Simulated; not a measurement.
We consider MgB4 (Pnma, No. 62), described by r²SCAN (plane waves, PAW).

Numerical settings: plane-wave cutoff 500 eV, 10×8×6 k mesh (along the axes of the cell as run), Fermi–Dirac smearing 0.05 eV, scalar-relativistic PAW data made under PBE.

Computed at the level's own relaxed cell.

**Question.** Estimate the equilibrium volume per atom and band gap that the calculation returns.

**Answer.** 
* **equilibrium volume per atom**: 8.88 Å³/atom
* **band gap**: 0.46 eV (on the SCF k mesh)

It cost about 9 core-minutes (a rough figure) of CPU time.
